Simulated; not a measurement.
Input and output of a relaxation of cell and atoms for ZrMnF6 (Fm-3m, 8 atoms in the cell).

Level of theory: PBEsol+U, default PAW files made with PBE (plane waves).

The change in words: atoms on their sites; relax: default → cell and atoms. Reference geometry:
```
ZrMnF6
1.0
    0.00000     4.12654     4.12654
    4.12654     0.00000     4.12654
    4.12654     4.12654     0.00000
Zr Mn F
1 1 6
Cartesian
  4.12654   4.12654   4.17654
  0.00000   0.00000   0.00000
  2.10454   4.12654   4.12654
  6.14855   4.12654   4.12654
  4.12654   2.10454   4.12654
  4.12654   6.14855   4.12654
  4.12654   4.12654   2.10454
  4.12654   4.12654   6.14855
```
Moments meant for the start (each program seeds them in its own way; μB, in the order of the atoms Zr Mn F F F F F F): 0.0 4.0 0.0 0.0 0.0 0.0 0.0 0.0.

Reference input (self-consistent single point, DFT, PBEsol+U, plane waves, default PAW files made with PBE): basis.ecutwfc = 420 eV; kpoints.mp_grid.grid = 3 3 3; hamiltonian.xc = pbesol; hamiltonian.pseudopotentials = {kind: paw} (the program's default PAW files); hamiltonian.hubbard.sites = [{species: Mn, l: d, u_eff: 3.9}] eV; hamiltonian.hubbard.projectors = ortho-atomic; magnetization.spin_polarized = true; scf.occupations.method = fermi_dirac; scf.occupations.width = 0.05 eV. This run's input differs from it in these lines:

```diff
@@ -6,3 +6,3 @@
   atoms:
-    - { symbol: Zr, position: [0.506058, 0.506058, 0.493942] }
+    - { symbol: Zr, position: [0.500000, 0.500000, 0.500000] }
     - { symbol: Mn, position: [0.000000, 0.000000, 0.000000], spin: 4.0 }
@@ -29,2 +29,4 @@
   occupations: { method: fermi_dirac, width: 0.05 }
+relax:
+  cell: {}
 output:
```

Output, abridged:

```
   [... SCF lines of the steps left out ...]
relax step   1: F+E_penalty+E_count = -12808.29537363 eV  Δ(F+E_penalty+E_count) = +0.000e0 eV  max|allowed force component| = 3.879e-1 eV/Å  Δτ_max = 0.0000 Å  P = -0.742 GPa  Ω = 140.536 Å³  (14 SCF iters, dr2 threshold 1.00e-7 eV, accepted)
relax step   2: F+E_penalty+E_count = -12808.31286257 eV  Δ(F+E_penalty+E_count) = -1.749e-2 eV  max|allowed force component| = 3.741e-2 eV/Å  Δτ_max = 0.0114 Å  P = +0.313 GPa  Ω = 139.958 Å³  energy of the carried Pulay correction = +2.013e-3 eV  [...]
relax step   3: F+E_penalty+E_count = -12808.31171758 eV  Δ(F+E_penalty+E_count) = +1.145e-3 eV  max|allowed force component| = 2.530e-3 eV/Å  Δτ_max = 0.0026 Å  P = +0.035 GPa  Ω = 140.564 Å³  energy of the carried Pulay correction = -9.671e-5 eV  [...]
relax step   4: F+E_penalty+E_count = -12808.31171759 eV  Δ(F+E_penalty+E_count) = -1.004e-8 eV  max|allowed force component| = 2.536e-3 eV/Å  Δτ_max = 0.0000 Å  P = +0.040 GPa  Ω = 140.564 Å³  stress off target by 3.97e-2 GPa  SCF on the basis [...]
basis re-selected at this cell: Δ(F+E_penalty+E_count) = -1.004e-8 eV, ΔP = +0.005 GPa vs the last step
the relaxation is at rest under the 48 symmetry operations that the run kept from its start: a minimum is not shown …
Stability not checked: this state was not tested for a lower state beside it, because too few of the mixer's solves of this state at the end of the SCF gave a …
Magnetization: 5.0000 μB (37.0000 up, 32.0000 down)
   [... lines left out ...]
Absolute magnetization: 5.0057 μB (∫|ρ↑−ρ↓|, with the PAW one-centre terms)
Free energy (F): -12808.311718 eV
Fermi energy:    3.988038 eV
  cell:  # Å, volume = 140.5644 Å³
Crystal: 8 atoms, lattice volume = 140.564 Å³
preconditioner: auto → none
preconditioner: auto → Resta (q_TF=auto, 2.423 Å⁻¹)
spin=Collinear: Resta preconditioning applied to the charge; magnetization (m = ρ↑ − ρ↓) channel mixes plain (no charge-response kernel on spin).
spin-set hold released at iteration 4 (site moments contracting)
Absolute magnetization: 5.0057 μB (∫|ρ↑−ρ↓|, with the PAW one-centre terms)
   [... lines left out ...]
    - { symbol: F, position: [0.25669764580651044, 0.7433023541934896, 0.25669764580651044] }
    - { symbol: F, position: [0.7433023541934896, 0.25669764580651044, 0.7433023541934896] }
    - { symbol: F, position: [0.25669764580651044, 0.25669764580651044, 0.7433023541934896] }
    - { symbol: F, position: [0.7433023541934896, 0.7433023541934896, 0.25669764580651044] }
```

The run converged. 

Summary of the result:
```
Item                                                                               Result
------------------------------------------------  ---------------------------------------
Free energy E − TS (on the zero of these files)                            -12808.3117 eV
Top of the valence band (on the code's own zero)                                  1.51 eV
Gap on the k-point mesh                                                           4.89 eV
Pressure                                                                         0.04 GPa
Largest force (vector length)                                                  0.003 eV/Å
Size of the cell's spin moment                                                    5.00 μB
Hubbard energy                                                                   0.413 eV
Final cell                                        a = b = c = 5.836 Å, α = β = γ = 60.00°
Final volume per atom                                                            17.57 Å³
SCF calculations                                                                        5
```

The starting cell comes from a database of computed structures (which also holds hypothetical and non-ambient phases and stackings), without a prior relaxation at this level. Its lattice was rescaled by up to half a per cent. With one magnetic atom in the cell only a parallel order is possible. With U or open f shells several self-consistent states can exist. The relaxation keeps the symmetry of its start, so its end need not be a minimum. The program's pressure includes its estimate of the finite-basis (Pulay) stress. Without the estimate this run gives -0.52 GPa.

These are the values that this program gave, and no reference: magnets with a U can end in a higher state.

Keys are those of the program.
